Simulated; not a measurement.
An input for the program (LDA) and the part of its output that reports the quasi-harmonic study. Lengths are of the primitive cell. Dynamical quadrupoles are not included in the interpolation of the phonons between the solved wave vectors. Spin-orbit coupling is not included.

Input:
```yaml
crystal:
  lattice:
    - [0.0, 2.9982697602, 2.9982697602]
    - [2.9982697602, 0.0, 2.9982697602]
    - [2.9982697602, 2.9982697602, 0.0]
  atoms:
    - { symbol: Te, position: [0.25, 0.25, 0.25] }
    - { symbol: Zn, position: [0.0, 0.0, 0.0] }
kpoints:
  mp_grid: { grid: [10, 10, 10] }
hamiltonian:
  xc: lda
  pseudopotentials: { kind: paw }
scf:
  occupations: { method: fixed }
phonons:
  method: dfpt
  qmesh: [5, 5, 5]
  temperatures: { t_max: 1000, t_step: 25 }
  thermal_expansion: {}
checkpoint:
  write: run
```

```
--- Thermal expansion: 10 cells in 3 rounds, 0 GPa ---
  no lower state was reached at cell 4
  without vibrations: a 4.23884, b 4.23884, c 4.23884 Å, V 53.8549 Å³, B 55.49 GPa
  at 0 K: a 4.24392, b 4.24392, c 4.24392 Å, V 54.0487 Å³, B 54.83 GPa
  zero-point expansion: a +0.120, b +0.120, c +0.120, V +0.360 %
      T/K        a/Å        b/Å        c/Å       V/Å³ | expansion of a, b, c, V (1e-6/K)   | that of V in the mean from 25 °C | C_P, C_V (J/mol K of the cell) | B_T, B_S (GPa)
     0.00    4.24392    4.24392    4.24392    54.0487 |    0.00    0.00    0.00    0.00 |   15.29 |     0.000     0.000 |    54.83    54.83
   100.00    4.24441    4.24441    4.24441    54.0677 |    4.53    4.53    4.53   13.60 |   21.24 |    36.497    36.464 |    54.37    54.42
   200.00    4.24709    4.24709    4.24709    54.1702 |    7.40    7.40    7.40   22.21 |   23.65 |    45.946    45.774 |    53.43    53.63
   298.15    4.25039    4.25039    4.25039    54.2963 |    8.27    8.27    8.27   24.81 |       - |    48.284    47.969 |    52.46    52.80
   375.00    4.25315    4.25315    4.25315    54.4024 |    8.65    8.65    8.65   25.96 |   25.44 |    49.094    48.665 |    51.69    52.15
   475.00    4.25692    4.25692    4.25692    54.5471 |    9.03    9.03    9.03   27.10 |   26.12 |    49.705    49.125 |    50.69    51.29
   575.00    4.26084    4.26084    4.26084    54.6978 |    9.36    9.36    9.36   28.08 |   26.71 |    50.110    49.368 |    49.68    50.43
   675.00    4.26489    4.26489    4.26489    54.8542 |    9.67    9.67    9.67   29.00 |   27.27 |    50.425    49.512 |    48.68    49.57
   775.00    4.26908    4.26908    4.26908    55.0160 |    9.97    9.97    9.97   29.91 |   27.80 |    50.699    49.604 |    47.67    48.72
   875.00    4.27341    4.27341    4.27341    55.1833 |   10.28   10.28   10.28   30.84 |   28.32 |    50.957    49.667 |    46.66    47.87
   975.00    4.27787    4.27787    4.27787    55.3564 |   10.60   10.60   10.60   31.79 |   28.85 |    51.211    49.712 |    45.65    47.03
  1000.00    4.27901    4.27901    4.27901    55.4006 |   10.68   10.68   10.68   32.03 |   28.98 |    51.276    49.722 |    45.40    46.82
  the static fit leaves 0.001 meV an atom of the energies and, of the stresses, 0.000 GPa of each cell's largest along a strain (root mean squares over the cells), whose Pulay part it has at -0.009 GPa
  vibrations' free energy: its fit passes through its cells
  the electrons' free energy at temperature is in it; its fit leaves 0.0000 meV an atom at the most
  free energies summed between the sampled wave vectors
  estimated error of the fitted expansion in any direction: up to 0.047e-6/K, at 1000 K, with few degrees of freedom (an estimate, not a bound: it was exceeded on models of known expansion)
  by sums over the sampled wave vectors an expansion of the volume parts by up to 0.41e-6/K
  by a static energy of one degree less an expansion of the volume parts by up to 0.03e-6/K
  band gaps on the cells' k-points are 1.009 to 1.425 eV
```

Warnings of the run: completed_step_reentered, occupations_restored, phonon_interpolation_lacks_quadrupole_term, relax_continuation, seed_accepted, thermal_expansion_settings, resumed_after_interruption.

The crystal is held in this phase throughout; melting and phase transitions are not modelled.

The PAW data sets were generated under PBE and serve the other functionals too.

The program is an electronic-structure code.
